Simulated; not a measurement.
Input and output of a self-consistent single point for Ni (Fm-3m, 1 atom in the cell) (unnamed code).

Method of the run: PBE, PAW files (plane waves; the unnamed code).

```
Ni
1.0
    0.00000     1.74244     1.74244
    1.74244     0.00000     1.74244
    1.74244     1.74244     0.00000
Ni
1
Direct
  0.00000   0.00000   0.00000
```
Moments meant for the start (each program seeds them in its own way; μB, in the order of the atoms Ni): 2.0.

Reference input (self-consistent single point, DFT, PBE, plane waves, PAW files): basis.ecutwfc = 30.9 Ry; kpoints.mp_grid.grid = 21 21 21; hamiltonian.xc = pbe; hamiltonian.pseudopotentials = {kind: paw} (an earlier, softer set of the program's PAW files); magnetization.spin_polarized = true; scf.occupations.method = fermi_dirac; scf.occupations.width = 0.0073 Ry. This run's input differs from it in these lines:

Unnamed-code input:
```diff
@@ -8,3 +8,3 @@
 basis:
-  ecutwfc: 30.9 Ry
+  ecutwfc: 24.6 Ry
 kpoints:
```

Output, abridged:

```
SCF iter   1: F=—  HF=-5839.234177 eV  |F-HF|=—  |Δ(HF+E_count)|=         —  Δρ=1.89e-1 (↑1.89e-1 ↓9.27e-2)  dr2=6.98e-1  dr2_m=1.87e0  M=0.889 μB ∫|m|=0.950 μB  β_m=0.30  ethr=3.10e-3  ⟨swp⟩=3.1  Hψ=34575  notcnv=0
Mixer restart at iter 1: flushing history
all-band conjugate gradients solve this SCF's bands
preconditioner: auto → none
   [... lines left out ...]
SCF iter   7: F=—  HF=-5839.695254 eV  |F-HF|=—  |Δ(HF+E_count)|=   2.25e-6  Δρ=1.61e-5 (↑1.59e-5 ↓1.61e-5)  dr2=6.25e-8  dr2_m=2.69e-9  M=0.611 μB ∫|m|=0.695 μB  β_m=0.98  ethr=2.09e-7  ⟨swp⟩=2.4  Hψ=10638  notcnv=0  defer=90
SCF iter   8: F=-5839.695254 eV  HF=-5839.695254 eV  |F-HF|=1.60e-8  |Δ(HF+E_count)|=   2.27e-9  Δρ=1.27e-5 (↑5.22e-6 ↓1.27e-5)  dr2=1.91e-8  dr2_m=1.48e-9  M=0.611 μB ∫|m|=0.695 μB  ethr=3.47e-10  ⟨swp⟩=2.6  Hψ=26158  notcnv=0
SCF 1 converged in 8 iterations: F = -5839.695254 eV  dr2 = 1.91e-8
Magnetization: 0.6107 μB (9.3053 up, 8.6947 down)
Absolute magnetization: 0.6958 μB (∫|ρ↑−ρ↓|, with the PAW one-centre terms)
Spin contamination: 0.0063 ħ² per cell (⟨S²⟩ above its minimum at these occupations)
Per-site moments (μB) at R_I (Å): [(0.6467459697340511, 1.0164751903438176)]
Free energy (F): -5839.695254 eV
Internal energy: -5839.643499 eV  (E = F + TS)
E sigma→0 (E₀):  -5839.669377 eV
Entropy (-TS):   -0.051755 eV (-51.755 meV/atom)
Fermi energy:    18.562495 eV
--- Forces (eV/Å), atoms counted from 1 ---
  atom   1  Ni    -0.00000000     0.00000000     0.00000000
--- Stress (GPa, compression-positive) ---
        7.521721       0.000000      -0.000000
        0.000000       7.521721      -0.000000
        0.000000      -0.000000       7.521721
  P = ⅓ Tr σ = 7.5217 GPa (75.217 kbar)
  The stress holds the Pulay correction. Without it, at fixed plane waves, as pw.x and ABINIT print it: P = -2.7788 GPa
```

The run converged in 8 iterations. Against the reference run the free energy goes up by 49.7 meV/atom, the pressure goes from 6.52 to 7.52 GPa and the size of the net moment stays at 0.61 μB/atom.

The starting cell comes from a database of computed structures (which also holds hypothetical and non-ambient phases and stackings), without a prior relaxation at this level. Its lattice was rescaled by a random factor within 2.5 % of one. With one magnetic atom in the cell only a parallel order is possible. The unnamed code's pressure includes its estimate of the finite-basis (Pulay) stress. Without the estimate this run gives -2.78 GPa. The cutoff lies below the one recommended for these files.
